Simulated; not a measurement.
Base system: Cs2AgBiBr6 (space group Fm-3m, No. 225; a = 11.187 Å). Axes: x, y, z lie along the cube axes.

Calculations: PBEsol/PAW, without spin-orbit coupling.

Before the change:

The band gap is 1.10 eV.

The change: tensile biaxial strain of 0.63 % in the plane normal to [111], as in epitaxy on a mismatched substrate; the out-of-plane cell vector and the atoms relax.

### Question
How does this affect the out-of-plane strain?

### Answer
The out-of-plane strain is -0.78 %.

### Question
Predict the new band gap.

### Answer
The band gap drops by 0.01 eV to 1.09 eV.

Spin-orbit coupling, missing from the scalar runs, can matter with Bi. Stability against distortions was not tested.
